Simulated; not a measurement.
The starting structures come from a database of crystals and need not be the phases stable at ambient conditions.

Inside the gap of an insulator the Bloch states are evanescent, with a wavenumber k + iκ along the transport direction.

Given:

```
CELL_PARAMETERS angstrom
      2.89752     0.00000     0.00000
      0.00000     5.90023     0.00000
      0.00000     0.00000     5.11012
ATOMIC_POSITIONS crystal
  P  0.50000 0.87381 0.33768
  P  0.50000 0.12619 0.66232
  P  0.00000 0.62619 0.83768
  P  0.00000 0.37381 0.16232
  Ru 0.50000 0.50000 0.50000
  Ru 0.00000 0.00000 0.00000
```

Space group of this cell: Pnnm. The cell is taken as given; by PBEsol its mean pressure is -3.6 GPa.

Transport runs along the normal of the first two printed cell vectors.

The gap is the functional's own. No spin-orbit coupling. Mid-gap values are interpolated on the energy grid.

**Question.** Estimate the band gap and the smallest decay constant κ at mid-gap that PBEsol returns for this system.

**Answer.** Gap 0.48 eV on a 10×6×6 mesh; κ = 0.121 1/Å. Near mid-gap two places in the plane's reciprocal cell practically tie for the slowest decay: (0.5, 0.5), which leads at lower energies, and (0.3, 0), which leads at higher ones (in fractions of the in-plane reciprocal vectors). At the zone centre, at the nearest computed energy, the slowest state has κ = 0.29 1/Å.
